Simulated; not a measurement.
**PbTe (within 0.1 Å of P6₃/mmc, No. 194, 8 atoms in the cell; start mp-2517816; hypothetical NiAs-type form, not the rock-salt phase that PbTe takes at ambient conditions)**

All values below come from r²SCAN0 (plane waves, PAW).

Settings: plane-wave cutoff 520 eV, 4×6×4 k mesh (along the axes of the cell as run), Fermi–Dirac smearing 0.01 eV, scalar-relativistic PAW data made under PBE.

Cell (relaxed with PBEsol):

PbTe is modelled in the hexagonal space group P6₃/mmc (No. 194), the NiAs type structure, Pearson symbol hP4. Cell: a = b = 4.4724 Å, c = 7.8344 Å, α = β = 90.00°, γ = 120.00°. Te on 2c is surrounded by 6 Pb at 3.241 Å (trigonal prismatic). Pb on 2a is surrounded by 6 Te at 3.241 Å (octahedral). (Neighbours: up to the widest gap in distance over summed covalent radii, below 1.35, at either atom; cation-cation and far metal-metal contacts left out.)
(The calculation used a cell of 8 atoms; values per cell refer to that cell.)

- band gap: 1.08 eV (on the SCF k mesh)

Note: cell and atoms aren't relaxed at this level (pressure 1.4 GPa).

Spin–orbit coupling is not included; with these elements it can move the gap by several tenths of an eV or more.

The computed numbers hold no vibrational or temperature effects.

A start named mp-… is a Materials Project structure, which need not be a measured phase.
